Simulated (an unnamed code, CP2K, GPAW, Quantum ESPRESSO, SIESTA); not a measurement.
## One structure in several programs: Rb (Im-3m, 1 atom in the cell)

Self-consistent single point, at a second geometry (lattice scaled by 0.98). First geometry:

```yaml
crystal:
  lattice:
    - [-2.78262, 2.78262, 2.78262]
    - [2.78262, -2.78262, 2.78262]
    - [2.78262, 2.78262, -2.78262]
  atoms:
    - { symbol: Rb, position: [0.00000, 0.00000, 0.00000] }
```

Shared settings, as the unnamed code writes them: kpoints.mp_grid.grid = 11 11 11; scf.occupations.method = gaussian; scf.occupations.width = 0.02 Ry. Potentials and cutoffs stand in the table.

```json
[
 {"code": "unnamed code", "model": "PBE, default PAW files", "ΔF from the first geometry (meV/atom)": "9.0", "pressure (GPa)": "0.40", "cutoff": "30.9 Ry"},
 {"code": "CP2K", "model": "PBE, GPW, DZVP-MOLOPT-SR-GTH basis, GTH-PBE potentials (GTH_POTENTIALS)", "ΔF from the first geometry (meV/atom)": "11.2", "pressure (GPa)": "0.47", "cutoff": "grid 500 Ry"},
 {"code": "SIESTA", "model": "GGA PBE, numerical atomic orbitals DZP, PseudoDojo PBE standard norm-conserving potentials (rewritten from UPF to PSML)", "ΔF from the first geometry (meV/atom)": "17.0", "pressure (GPa)": "0.69", "cutoff": "grid 350 Ry"},
 {"code": "Quantum ESPRESSO", "model": "PBE, PSlibrary PAW (PBE) pseudopotentials", "ΔF from the first geometry (meV/atom)": "9.0", "pressure (GPa)": "0.40", "cutoff": "40 Ry"},
 {"code": "GPAW", "model": "PBE, GPAW PAW datasets PBE (gpaw-data 1.0.1)", "ΔF from the first geometry (meV/atom)": "9.0", "pressure (GPa)": "0.39", "cutoff": "600 eV"}
]
```

The spread over the programs that give each value: ΔF from the first geometry within 8.0 meV/atom; pressure within 0.30 GPa.

CP2K and SIESTA use small atom-centred bases, whose incompleteness enters pressures, forces and empty levels differently from a plane-wave cutoff. The unnamed code's pressure is given at a fixed set of plane waves, as the other plane-wave codes print theirs.

The starting cell has typed, rounded lattice constants, without a prior relaxation at this level. Its lattice was rescaled by a random factor within 2.5 % of one. For this run, on top of that: lattice scaled by 0.98.

Left out of this page: ABINIT (with a known weakness of the program); Elk and FLEUR (not drawn, or without a comparable value).

Keys are those of the unnamed code.
